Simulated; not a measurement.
**Point defect F_O in HfSiO4 (I4_1/amd)**

All values below come from PBE, PAW (plane waves to 420 eV). Cell: 96 sites, √2×√2×2 of the conventional tetragonal cell; final energies on a 2×2×2 shifted mesh. Site at the start: the O site. Finite-size correction: monopole term and site-potential alignment. Dielectric constants: PBE linear response of the host. Host gap at this level: 5.31 eV. A cell of this size leaves errors of a few tenths of an eV. The semilocal functional narrows the gap, so deep levels can fall outside it. Spin–orbit coupling is left out, which matters for these heavy elements. Each state is the lowest found from its start.

Formation energies E_f are given with the Fermi level at the valence-band maximum. Chemical conditions: Hf-rich (Δμ(O) = -4.22 eV, Δμ(F) = -4.15 eV, bounded by monoclinic HfO2, HfF4 (C2/c); only phases computed here count, gases as isolated molecules at 0 K); O-rich (Δμ(O) = 0.00 eV, Δμ(F) = -2.04 eV, bounded by monoclinic HfO2, HfF4 (C2/c); only phases computed here count, gases as isolated molecules at 0 K); Si-rich (Δμ(O) = -4.22 eV, Δμ(F) = -4.15 eV, bounded by monoclinic HfO2, HfF4 (C2/c); only phases computed here count, gases as isolated molecules at 0 K). Reference phases: F: F2 molecule in a box, O: O2 molecule in a box.

```tsv
charge	moment (μB)	largest move off a lattice site (Å)	image correction with alignment (eV)	E_f, Hf-rich (eV)	E_f, O-rich (eV)	E_f, Si-rich (eV)
+1	not spin-polarised	0.17	0.14	-2.05	0.06	-2.05
0†	1.0	0.36	0.00	3.10	5.21	3.10
−1*	not spin-polarised	0.26	–	–	–	–
```

* At this level the carrier isn't localised at the defect: at charge −1 electrons occupy the conduction band. Such a state is shallow or no state of the defect, and this cell gives it no level.

† Not settled in this cell, so no level is given: charge 0: a level filled in part, carriers not clearly localised.

Flagged in the runs: a host whose relaxation on this sampling wasn't shown to rest, a strain field that reaches the edge of the cell.

All states together cost roughly 4 core-hours.
